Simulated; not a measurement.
## MoP: alloy series

The parent structure is MoP (space group P-6m2, No. 187; a = 3.206 Å, c = 3.174 Å).

The other end (x = 1) is ZrP (space group P-6m2, No. 187; a hypothetical phase, not in the database extracts checked): 18.39 Å³/atom, gap zero; this end may not be an ambient phase.

Zr replaces a fraction x of Mo; each row is one arrangement (x, atoms in the cell, starting space group or random), fully relaxed.

The values are results of PBEsol (PAW, without spin-orbit coupling), not measurements.

```tsv
Zr fraction x	volume per atom (Å³/atom)
0	14.128
0.25 (Amm2, 8 atoms)	15.004
0.25 (C2, 8 atoms)	14.983
0.25 (Pmm2, 8 atoms)	14.979
0.333 (Cm, 6 atoms)	15.320
0.667 (R32, 6 atoms)	?
0.75 (Cmm2, 8 atoms)	17.136
1	18.387
```

Q: Fit V(x) = (1 − x) V(0) + x V(1) − b x(1 − x) with the ends held (b = 0 is Vegard's rule) to the rows shown and predict the withheld row.

A: Least squares on the printed values gives b = 1.05 Å³/atom, against 16.969 Å³/atom from the straight line alone (largest residual 0.016 Å³/atom); this predicts 16.735 Å³/atom, and the run gives 16.709 Å³/atom, 0.026 lower.

These are small ordered cells, not random alloys; other orderings at the same x differ. Whether these cells are dynamically stable was not tested. All final runs are without spin polarisation. An odd electron count without spin: MoP, ZrP, ZrMo2P3 and Zr2MoP3. ZrP has a high density of states at the Fermi level and may be magnetic at this level.
